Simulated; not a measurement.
## Worked example: self-consistent single point of LaSi2Pt2 (I4/mmm, 5 atoms in the cell) in the unnamed code

Method of the run: PBEsol, PAW files made with PBE (plane waves; the unnamed code).

This input was run:

Unnamed-code input:
```yaml
# La(SiPt)2
crystal:
  lattice:
    - [-2.12046000, 2.12046000, 4.90892900]
    - [2.12046000, -2.12046000, 4.90892900]
    - [2.12046000, 2.12046000, -4.90892900]
  atoms:
    - { symbol: La, position: [0.00000000, 0.00000000, 0.00000000] }
    - { symbol: Si, position: [0.25000000, 0.75000000, 0.50000000] }
    - { symbol: Si, position: [0.75000000, 0.25000000, 0.50000000] }
    - { symbol: Pt, position: [0.63737000, 0.63737000, 0.00000000] }
    - { symbol: Pt, position: [0.36263000, 0.36263000, 0.00000000] }
basis:
  ecutwfc: 420.0 eV
kpoints:
  mp_grid: { grid: [9, 9, 9] }
hamiltonian:
  xc: pbesol
  pseudopotentials: { paw: { folder: ./paw }, kind: paw }
scf:
  occupations: { method: gaussian, width: 0.136 eV }
output:
  forces: true
  eigenvalues: true
  stress: true
```

Log, with long lists cut:

```
WARN dft: RAYON_NUM_THREADS=1 ignored (pool sized by the plan → 1); use --threads N
Pseudopotentials: kind: paw
Pseudopotential: La, paw, valence charge 11
Pseudopotential: Si, paw, valence charge 4
Pseudopotential: Pt, paw, valence charge 18
Crystal: 5 atoms, lattice volume = 88.289 Å³
Basis set: ecut = 420 eV, 1713 PW (Γ), exchange–correlation on 80×80×80 points (8 copies of the dense FFT grid, shifted against one another)
Bands: 33, of which v1, the nominal top of the filled ones, is band 28 counted from 1 (27 counted from 0)
Symmetry: 16 space group operations
Space group: I4/mmm (ITA 139), of the structure as read, at distance tolerance 4.5e-5 Å
k-points: 75 of 729
PAW frozen core: La, regenerated for the run's functional, and the local potential with it
PAW frozen core: Si, regenerated for the run's functional, and the local potential with it
PAW frozen core: Pt, regenerated for the run's functional, and the local potential with it
Initial density: superposition of atomic densities (chi_scale 0.1, normalization cell, long waves kept (reshape's long-wave potential 0.00 eV rms))
Initial wavefunctions: pseudopotential atomic-orbital guess
Eigensolver: davidson
Functional: x = pbesol(κ = 0.804, μ = 0.12345679012345678), c = pbesol(β = 0.046)
SCF iter   1: F=—  HF=-32191.349476 eV  |F-HF|=—  |Δ(HF+E_count)|=         —  Δρ=2.89e-1  dr2=1.48e2  ethr=3.10e-3  ⟨swp⟩=5.8  Hψ=20652  notcnv=0
all-band conjugate gradients solve this SCF's bands
automatic band count: the SCF goes on with 38 bands, as 33 were too few: the levels above may hold too much charge
preconditioner: auto → Kerker (q_TF=auto, 2.521 Å⁻¹)
SCF iter   2: F=—  HF=-32184.356686 eV  |F-HF|=—  |Δ(HF+E_count)|=    6.99e0  Δρ=1.79e-1  dr2=5.35e1  ethr=3.10e-3  ⟨swp⟩=3.0  Hψ=6426  notcnv=0  defer=46
SCF iter   3: F=—  HF=-32181.939535 eV  |F-HF|=—  |Δ(HF+E_count)|=    2.42e0  Δρ=9.68e-2  dr2=1.36e1  ethr=3.10e-3  ⟨swp⟩=3.7  Hψ=6176  notcnv=0  defer=39
SCF iter   4: F=—  HF=-32181.254296 eV  |F-HF|=—  |Δ(HF+E_count)|=   6.85e-1  Δρ=4.44e-2  dr2=2.19e0  ethr=3.10e-3  ⟨swp⟩=3.1  Hψ=5449  notcnv=0  defer=46
SCF iter   5: F=—  HF=-32180.918152 eV  |F-HF|=—  |Δ(HF+E_count)|=   3.36e-1  Δρ=2.35e-2  dr2=5.17e-1  ethr=3.10e-3  ⟨swp⟩=2.3  Hψ=3881  notcnv=0  defer=88
SCF iter   6: F=—  HF=-32180.731373 eV  |F-HF|=—  |Δ(HF+E_count)|=   1.87e-1  Δρ=4.58e-3  dr2=1.73e-2  ethr=9.41e-4  ⟨swp⟩=3.7  Hψ=6400  notcnv=0  defer=144
SCF iter   7: F=—  HF=-32180.724610 eV  |F-HF|=—  |Δ(HF+E_count)|=   6.76e-3  Δρ=1.36e-3  dr2=1.67e-3  ethr=3.14e-5  ⟨swp⟩=2.3  Hψ=5008  notcnv=0  defer=169
SCF iter   8: F=—  HF=-32180.723769 eV  |F-HF|=—  |Δ(HF+E_count)|=   8.41e-4  Δρ=2.71e-4  dr2=9.39e-5  ethr=3.04e-6  ⟨swp⟩=2.0  Hψ=4620  notcnv=0  defer=169
SCF iter   9: F=—  HF=-32180.723735 eV  |F-HF|=—  |Δ(HF+E_count)|=   3.41e-5  Δρ=5.61e-5  dr2=3.81e-6  ethr=1.71e-7  ⟨swp⟩=2.0  Hψ=4296  notcnv=0  defer=172
SCF iter  10: F=—  HF=-32180.723734 eV  |F-HF|=—  |Δ(HF+E_count)|=   1.22e-6  Δρ=1.42e-5  dr2=2.31e-7  ethr=6.93e-9  ⟨swp⟩=2.0  Hψ=4184  notcnv=0  defer=172
SCF iter  11: F=-32180.723734 eV  HF=-32180.723734 eV  |F-HF|=1.42e-8  |Δ(HF+E_count)|=   7.28e-8  Δρ=4.53e-6  dr2=1.87e-8  ethr=1.82e-10  ⟨swp⟩=10.6  Hψ=14836  notcnv=0
SCF 1 converged in 11 iterations: F = -32180.723734 eV  dr2 = 1.87e-8
SCF converged after 11 iterations
Free energy (F): -32180.723734 eV
Harris-Foulkes:  -32180.723734 eV  (|F-HF|=1.42e-8)
Internal energy: -32180.712570 eV  (E = F + TS)
E sigma→0 (E₀):  -32180.718152 eV
Entropy (-TS):   -0.011165 eV (-2.233 meV/atom)
Fermi energy:    15.999804 eV
--- Per-component energies (eV) ---
  E_band       = -455.610360
  E_kinetic    = 1472.242705
  E_local      = -4737.909150  (includes V_loc(G=0)·N_el)
  E_nonlocal   = 546.031089
  E_hartree    = 1888.635918
  E_xc         = -723.137698
  E_vxc        = -791.925600  (∫ρ·V_xc dr)
  E_paw        = -25017.382890  (= ΣΔE_a)
  E_vpaw       = -721.330031  (= ΣTr[D̂ρ^β])
  E_aug_tail   = 0.002342  (compensation charges beyond the density's cutoff)
  E_ewald      = -5610.001106
  E_core_change = 0.806220  (= ΣΔE_core)
  E_smearing   = -0.011165  (= −TS)
  E_closure    = 0.000000  (closes the sum)
  Σ components = -32180.723734   (vs F -32180.723734, Δ=0.00e0)
--- Forces (eV/Å), atoms counted from 1 ---
  atom   1  La    -0.00000000     0.00000000    -0.00000000
  atom   2  Si     0.00000000    -0.00000000     0.00000000
  atom   3  Si     0.00000000    -0.00000000     0.00000000
  atom   4  Pt    -0.00000000    -0.00000000    -0.26278633
  atom   5  Pt     0.00000000    -0.00000000     0.26278633
  max |Σ_I F_I| component: 3.04e-17 eV/Å
--- Stress (GPa, compression-positive) ---
        6.623223       0.000000      -0.000000
        0.000000       6.623223       0.000000
       -0.000000      -0.000000       4.857927
  P = ⅓ Tr σ = 6.0348 GPa (60.348 kbar)
  The stress holds the Pulay correction. Without it, at fixed plane waves, as pw.x and ABINIT print it: P = 6.0023 GPa
--- Band table (eV; the first three rows and the last of 75) ---
  k-point 0: bands = ["-83.1574", "-83.1492", "-37.3214", "-37.3214", "-37.3107", "-37.3107", "-37.2905", "-37.1224", "-16.1027", "-0.1465", "0.2504", "0.2504", "4.3704", "8.2905", "10.1417", "10.1417", "10.1496", "10.6502", "11.2761", "11.2848", [...]
  k-point 1: bands = ["-83.1574", "-83.1492", "-37.3222", "-37.3214", "-37.3109", "-37.3102", "-37.2901", "-37.1227", "-16.0982", "-0.1310", "0.1831", "0.2138", "4.6248", "8.0681", "9.8649", "10.2894", "10.3961", "10.8561", "11.0388", "11.3293", [...]
  k-point 2: bands = ["-83.1573", "-83.1492", "-37.3243", "-37.3216", "-37.3115", "-37.3090", "-37.2891", "-37.1234", "-16.0870", "-0.1005", "0.0561", "0.1244", "5.2795", "7.6631", "9.5197", "10.4289", "10.6497", "10.8798", "11.2168", "11.3135", [...]
  k-point 74: bands = ["-83.1572", "-83.1494", "-37.3260", "-37.3258", "-37.3064", "-37.3062", "-37.2853", "-37.1277", "-16.0977", "-0.3560", "0.1978", "0.2482", "5.4919", "7.9197", "9.3865", "9.8562", "9.8764", "10.6901", "10.8003", "11.4852", [...]
```

The run converged in 11 iterations.

The starting cell comes from a database of computed structures (which also holds hypothetical and non-ambient phases and stackings), without a prior relaxation at this level. Its lattice was rescaled by a random factor within 2.5 % of one. Spin-orbit coupling is off. Spin polarisation is off. With a pressure of about 6 GPa the cell is away from its equilibrium volume at this level. The unnamed code's pressure includes its estimate of the finite-basis (Pulay) stress.
